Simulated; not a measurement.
For BAs (model structure, started from the h-BN type, P6₃/mmc, No. 194, 4 atoms in the cell), PBE (plane waves, PAW) gives:

```
Quantity                           Value
------------------------------  --------
equilibrium lattice constant a   3.384 Å
lattice parameter c             10.275 Å
```

Q: What does PBE-D3(BJ) (PAW) give for the same quantities?

A: 
- lattice constant a: 3.368 Å (decreases by 0.5 %)
- lattice parameter c: 7.839 Å (falls by 24 %)

Changes are worked out from the printed values.

Unless a cell is named, each level is at its own relaxed cell (PBE 25.48, PBE-D3(BJ) 19.25 Å³/atom).

The program's density-functional and Hartree–Fock values are scalar-relativistic unless marked +SOC, with PAW data made under PBE.

A model structure was made by putting elements into a prototype or built by hand; it is no filed structure, need not be a known phase, and can be a saddle point held by its symmetry.
